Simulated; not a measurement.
Take BaTiO₃ (space group P4mm, No. 99) as the base.

```yaml
crystal:
  lattice:
    - [3.98510, 0.00000, 0.00000]
    - [0.00000, 3.98510, 0.00000]
    - [0.00000, 0.00000, 4.20426]
  atoms:
    - { symbol: Ti, position: [0.50000, 0.50000, 0.45787] }
    - { symbol: Ba, position: [0.00000, 0.00000, 0.94066] }
    - { symbol: O, position: [0.50000, 0.50000, 0.88874] }
    - { symbol: O, position: [0.50000, 0.00000, 0.40937] }
    - { symbol: O, position: [0.00000, 0.50000, 0.40937] }
```

Calculations: plane-wave PAW DFT at the PBE level (unnamed code 420 eV), no spin-orbit coupling, earlier PAW set.

One change was made to it. Results:

The gap character is direct at Γ; the shortest interatomic distance grows by 0.0791 Å (1.811 Å → 1.891 Å); the band gap rises by 0.17 eV to 2.02 eV.

**Question.** Name the change that was made.
A) pressure 45 GPa
B) pressure 18 GPa
C) pressure −1 GPa
D) pressure 1.8 GPa

**Answer.** A, pressure 45 GPa. For comparison, the band gap in the other runs: pressure 1.8 GPa gives 1.86 eV; pressure −1 GPa gives 1.84 eV; pressure 18 GPa gives 1.98 eV.

Load acts through the strain it causes; cell and atoms are relaxed under it. Whether these cells are dynamically stable was not tested. No other phases were tried under pressure. The final runs are not spin-polarised. Along this pressure series the polar tetragonal distortion shrinks and is gone by 18 GPa; the cells at 18 GPa and 45 GPa are cubic (Pm-3m), with six equal Ti–O bonds in place of one short one. Labels are those of the standard path for the cell's own space group.
